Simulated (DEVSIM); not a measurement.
Device: Ni/Ta2O5/p-Si capacitor, at 300 K.

| layer (left to right) | material | thickness (nm) | Na (cm⁻³) |
|---|---|---|---|
| 1 | Ta2O5 | 2.90 | - |
| 2 | Si | 10000 | 3.3e15 |

Metal gate on the left, work function 5.1 eV. Fixed charge at the semiconductor interface 1.3e11 cm⁻² (in units of +e); interface traps 1.3e11 cm⁻² eV⁻¹, uniform in energy, neutral level at 0.5 of the gap above the valence band.

The device is made up for the run: typed textbook-type constants, with dimensions and the other settings drawn at random. Values at 300 K; Nc and Nv go as T^1.5, mobilities as T to minus their exponent, the gap by Varshni's rule with the affinity fixed.

| parameter | Ta2O5 | Si |
|---|---|---|
| gap (eV) | 4.4 | 1.124 |
| affinity (eV) | 3.3 | 4.05 |
| permittivity | 24 | 11.7 |
| Nc (cm⁻³) | - | 2.86e19 |
| Nv (cm⁻³) | - | 3.1e19 |
| Varshni α (eV/K) | - | 0.000473 |
| Varshni β (K) | - | 636 |

DEVSIM, 1D Poisson equation in equilibrium, Boltzmann statistics, complete ionisation; no quantum confinement or tunnelling. Metal contacts follow the ideal Schottky-Mott rule: no Fermi-level pinning, no interface dipoles.

The temperature was swept, all else fixed.

```csv
temperature (K),threshold voltage (band bending 2φF) (V),minimum of the low-frequency capacitance (μF/cm²),flat-band voltage (V)
250,0.86,0.0419,0.10
300,0.82,0.0440,0.16
350,0.77,0.0476,0.22
400,0.72,0.0524,0.28
450,[?],[?],0.34
500,0.63,0.0820,0.41
```

Q: Some entries are withheld; supply them.

A: 
- 450, threshold voltage (band bending 2φF) (V): 0.68
- 450, minimum of the low-frequency capacitance (μF/cm²): 0.0607
